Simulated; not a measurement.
A junction of CsPbCl3 and CsPbBr3 (cubic perovskite type) with the (001) plane, the lattice of CsPbBr3, an extra in-plane strain of -3 %, plain interfaces has a valence offset of +0.62 eV and a conduction offset of -0.40 eV (CsPbBr3 less CsPbCl3; cell of 4/4 layers).

Plane-wave PAW runs of the program at 420 eV without spin–orbit coupling: superlattices relaxed at PBE give the line-up of the potential, and HSE06 the edges of the strained bulks, on coarser meshes and at the points of PBE's edges. Conduction edges are the lowest valleys, and lattices are PBE's, which mostly lie over measured ones. Materials are held in the type named, stable or not, and perovskites are cubic and untilted by symmetry.

The pair is picked from cases where an offset moves by 0.05 eV or more; larger jumps than 0.2 eV per 1 % of strain, or 0.6 eV, are left out as doubtful line-ups.

How do they change on going to an extra in-plane strain of +2 %, all else kept?

The valence offset moves by -0.09 eV to +0.53 eV, and the conduction offset moves by +0.30 eV to -0.10 eV.
